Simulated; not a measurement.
These are PBE (plane waves to 420 eV, PAW) values and carry that method's errors.

Host crystal: rock-salt MgO, with a band gap (PBE, scalar-relativistic without spin-orbit coupling).

Planar average of the electrostatic potential across the slab, in eV from the Fermi level, for Ag on the 1x1 (100) surface of rock-salt MgO (cut with top plane Mg + O), one in a 2x2 cell, started at the site 'hollow Mg-Mg-O-O':

(z (Å), V (eV)): (5.10, 3.53); (5.38, 3.53); (5.67, 3.53); (5.95, 3.53); (6.23, 3.53); (6.52, 3.52); (6.80, 3.51); (7.08, 3.50); (7.37, 3.46); (7.65, 3.38); (7.93, 3.21); (8.22, 2.83); (8.50, 1.97); (8.78, 0.11); (9.07, -5.96); (9.35, -13.72); (9.63, -15.99); (9.92, -10.36); (10.20, -2.59); (10.48, 0.11); (10.77, 0.11); (11.05, -2.68); (11.33, -10.45); (11.62, -16.12); (11.90, -13.91); (12.18, -6.18); (12.47, -0.51); (12.75, 0.52); (13.03, -0.51); (13.32, -6.18); (13.60, -13.91); (13.88, -16.10); (14.17, -10.42); (14.45, -2.64); (14.73, 0.17); (15.02, 0.18); (15.30, -2.50); (15.58, -10.24); (15.87, -15.99); (16.15, -13.88); (16.43, -6.12); (16.72, 0.04); (17.00, 1.93); (17.28, 2.69); (17.57, 2.64); (17.85, 1.89); (18.13, 1.08); (18.42, 0.69); (18.70, 0.91); (18.98, 1.69); (19.27, 2.75); (19.55, 3.55); (19.83, 3.88); (20.12, 4.05); (20.40, 4.14); (20.68, 4.18); (20.97, 4.21); (21.25, 4.22); (21.53, 4.23); (21.82, 4.23); (22.10, 4.23); (22.38, 4.24); (22.67, 4.24); (22.95, 4.24)

Slab: 33 atoms, 6.4 Å thick at the start under the adsorbate (thin: gaps and levels are the slab's own); k 3x3x1, smearing 0.01 eV, dipole-corrected; 16 atoms held, the rest relaxed; start symmetry kept, larger cells not searched; spin-polarised, ending with about 0.1 μB a cell, a value that depends on the mesh; orders that need a larger cell were not tried, no spin-orbit, no U, no dispersion correction. The slab shows no gap over 0.04 eV on its mesh. At the end it is bonded to 2 Mg. In PBE this state lies 0.09 eV over the lowest of the starts that converged ('top O').

### Question
The surface cell has an area of 36.19 Å². What dipole along the normal does the step between the two vacuum levels imply?

### Answer
the top vacuum level lies 0.71 eV above the bottom one; p = −ε₀ A ΔV (ε₀ = 0.005526 e/(V·Å)) gives -0.14 e·Å a cell.
